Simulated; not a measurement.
## SiH4 on wurtzite AlN(10-10) with two OH and two H

The slab is wurtzite AlN(10-10), 3x2 cell, 3 double layers, lowest double layer fixed; cell 9.3 x 10.0 Å; two cation sites carry OH and two anion sites H; about 6 Å thick over the host's atoms, 24 atoms held. Computed with PBE-D3(BJ) (plane waves to 420 eV, PAW). k mesh 1 x 1 x 1. The slab states were run without spin polarisation. Results hold for this slab, coverage and mesh. Each barrier is the saddle point's height over the relaxed start (climbing-image NEB, finished by a saddle search where needed); no vibrational corrections are included. A partial Hessian shows a single imaginary mode at each top, within the atoms moved. The ends were relaxed from one prepared geometry each.

1. SiH4 exchanges a ligand with a surface O-H group and H2 forms: the path is no single step: it dips on the way, to -0.90 eV against the start (images of the band, not relaxed states; only the highest image climbs, so other tops are lower bounds), and its highest point lies 0.20 eV over the start, 1.11 eV over the lowest state before it and 0.80 eV over the lowest state after it; reaction energy between the relaxed ends -0.60 eV (the top comes from a saddle search, the energies along the path from an unfinished band). The reagent first adsorbs with -0.71 eV. Moving H2 into the gas changes the energy by +0.40 eV.
2. The surface fragment of SiH4 exchanges a second ligand with a neighbouring O-H group, starting from the surface left by an earlier step (SiH4 exchanges a ligand with a surface O-H group and H2 forms), after H2 has left: the path holds the step and a further gradual relaxation: its top lies 1.24 eV over the relaxed start, the energy is near +0.02 eV before the rise and -0.72 eV after the fall, and the fully relaxed end lies at -0.89 eV (the top comes from a saddle search, the energies along the path from an unfinished band). Moving H2 into the gas changes the energy by +0.23 eV.

Sign convention: final minus initial. Adsorption energies are against the free molecule and the surface state that the step starts from.
